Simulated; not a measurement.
# How the band gap of zinc-blende NaH (model structure) moves with the method

No measured value is used here.

```
level (code)     value (eV)  cell (Å³/atom)
---------------  ----------  --------------
LDA           3.33           16.30
PBE           3.61           17.76
PBEsol        3.42           17.34
r²SCAN        4.06           17.51
HSE06         4.61           17.55
PBE0          5.32           17.51
```

Computed values are for a static lattice.  LDA, PBE, PBEsol, r²SCAN, HSE06, PBE0: the gap is read on the k mesh or supercell of the run alone and can be too large. Values are at the level's own relaxed cell; PBE0 at the r²SCAN cell. K meshes differ between the levels. The program's density-functional and Hartree–Fock values are scalar-relativistic unless marked +SOC, with PAW data made under PBE.

A model structure was made by putting elements into a prototype or built by hand; it is no filed structure, need not be a known phase, and can be a saddle point held by its symmetry.

The program is a code for electronic structure.
